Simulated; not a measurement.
A set of related cells and their work function (top / bottom face where they differ).

Cell A: a slab of Pd (fcc, Fm-3m) cut along (111), 4 atoms, hexagonal cell of 2.79 Å (6.7 Å²), symmetry P-3m1, 6.8 Å thick under 16 Å of vacuum, in-plane vectors held at the crystal's; planes from bottom to top: Pd × 4; all atoms within 0.5 Å of the crystal's sites, so no reconstruction; spin state with PBE: run without spin, k-point mesh 19×19×1.
```
CELL_PARAMETERS angstrom
      2.79000     0.00000     0.00000
      1.39500     2.41621     0.00000
      0.00000     0.00000    22.83409
ATOMIC_POSITIONS crystal
  Pd 0.33333 0.33333 0.35068
  Pd 0.66667 0.66667 0.45051
  Pd 0.00000 0.00000 0.54949
  Pd 0.33333 0.33333 0.64932
```

Cell B: a slab of Pd (fcc, Fm-3m) cut along (111), 9 atoms, hexagonal cell of 2.79 Å (6.7 Å²), symmetry P-3m1, 18.2 Å thick under 16 Å of vacuum, in-plane vectors held at the crystal's; planes from bottom to top: Pd × 9; all atoms within 0.5 Å of the crystal's sites, so no reconstruction; spin state with PBE: run without spin, k-point mesh 19×19×1.
```xyz
9
Lattice="2.7900 0.0000 0.0000 1.3950 2.4162 0.0000 0.0000 0.0000 34.2242" Properties=species:S:1:pos:R:3 pbc="T T T"
Pd     1.3950     0.8054     8.0065
Pd     2.7900     1.6108    10.2873
Pd     1.3950     2.4162    12.5569
Pd     1.3950     0.8054    14.8340
Pd     2.7900     1.6108    17.1121
Pd     1.3950     2.4162    19.3902
Pd     1.3950     0.8054    21.6673
Pd     2.7900     1.6108    23.9369
Pd     0.0000     0.0000    26.2178
```

Cell C: a slab of Pd (fcc, Fm-3m) cut along (111), 18 atoms, hexagonal cell of 2.79 Å (6.7 Å²), symmetry P-3m1, 38.7 Å thick under 16 Å of vacuum, in-plane vectors held at the crystal's; planes from bottom to top: Pd × 18; all atoms within 0.5 Å of the crystal's sites, so no reconstruction; spin state with PBE: run without spin, k-point mesh 19×19×1.
```
CELL_PARAMETERS angstrom
      2.79000     0.00000     0.00000
      1.39500     2.41621     0.00000
      0.00000     0.00000    54.72649
ATOMIC_POSITIONS crystal
  Pd 0.33333 0.33333 0.14625
  Pd 0.66667 0.66667 0.18793
  Pd 0.00000 0.00000 0.22940
  Pd 0.33333 0.33333 0.27101
  Pd 0.66667 0.66667 0.31263
  Pd 0.00000 0.00000 0.35428
  Pd 0.33333 0.33333 0.39591
  Pd 0.66667 0.66667 0.43755
  Pd 0.00000 0.00000 0.47918
  Pd 0.33333 0.33333 0.52082
  Pd 0.66667 0.66667 0.56245
  Pd 0.00000 0.00000 0.60409
  Pd 0.33333 0.33333 0.64572
  Pd 0.66667 0.66667 0.68737
  Pd 0.00000 0.00000 0.72899
  Pd 0.33333 0.33333 0.77060
  Pd 0.66667 0.66667 0.81207
  Pd 0.00000 0.00000 0.85375
```

Cell D: a slab of Pd (fcc, Fm-3m) cut along (111), 27 atoms, hexagonal cell of 2.79 Å (6.7 Å²), symmetry P-3m1, 59.2 Å thick under 16 Å of vacuum, in-plane vectors held at the crystal's; planes from bottom to top: Pd × 27; all atoms within 0.5 Å of the crystal's sites, so no reconstruction; spin state with PBE: run without spin, k-point mesh 19×19×1.
```xyz
27
Lattice="2.7900 0.0000 0.0000 1.3950 2.4162 0.0000 0.0000 0.0000 75.2288" Properties=species:S:1:pos:R:3 pbc="T T T"
Pd     1.3950     0.8054     8.0036
Pd     2.7900     1.6108    10.2838
Pd     4.1850     2.4162    12.5531
Pd     1.3950     0.8054    14.8301
Pd     2.7900     1.6108    17.1078
Pd     1.3950     2.4162    19.3868
Pd     1.3950     0.8054    21.6653
Pd     2.7900     1.6108    23.9438
Pd     0.0000     0.0000    26.2222
Pd     1.3950     0.8054    28.5007
Pd     2.7900     1.6108    30.7792
Pd     0.0000     0.0000    33.0576
Pd     1.3950     0.8054    35.3359
Pd     2.7900     1.6108    37.6144
Pd     1.3950     2.4162    39.8928
Pd     1.3950     0.8054    42.1712
Pd     2.7900     1.6108    44.4496
Pd     1.3950     2.4162    46.7280
Pd     1.3950     0.8054    49.0065
Pd     2.7900     1.6108    51.2850
Pd     1.3950     2.4162    53.5634
Pd     1.3950     0.8054    55.8419
Pd     2.7900     1.6108    58.1209
Pd     1.3950     2.4162    60.3986
Pd     1.3950     0.8054    62.6756
Pd     2.7900     1.6108    64.9450
Pd     1.3950     2.4162    67.2252
```

Computed with an electronic-structure code (plane waves, PAW), the program's default PAW set, cutoff 420 eV, 500 eV for r2SCAN. The structures are at rest with PBE, within the held lattices; other levels are single points on them. Neutral cells; Fermi-Dirac smearing of at most 0.10 eV in the solids, energies taken to zero width. The lattices are those relaxed with PBE, so at other levels the solids can be strained, which adds to the spread. Larger cells are relaxed from a start prepared with the learned potential CHGNet till forces fall under 0.03 eV/Å, which some starts already meet. No structure search was made; lower ones may exist. No correction for cell size. The runs are scalar-relativistic, without spin-orbit coupling. A dispersion term ran beside these levels; it doesn't touch the electrons. Vacuum level less Fermi level; the slabs are metallic.

Problem. What does r2SCAN give for the work function (top / bottom face where they differ) of each cell (eV)?

Solution. 
| system | r2SCAN |
|---|---|
| A | 5.23 |
| B | 5.22 |
| C | 5.21 |
| D | 5.22 |

With r2SCAN the top face's value differs by no more than 0.02 eV between the cells.

Problem. Does the picture change with the functional?

Solution. 
| system | PBE |
|---|---|
| A | 5.23 |
| B | 5.22 |
| C | 5.22 |
| D | 5.22 |

With PBE the top face's value differs by no more than 0.01 eV between the cells.

The program is a quantum-chemistry and plane-wave code.
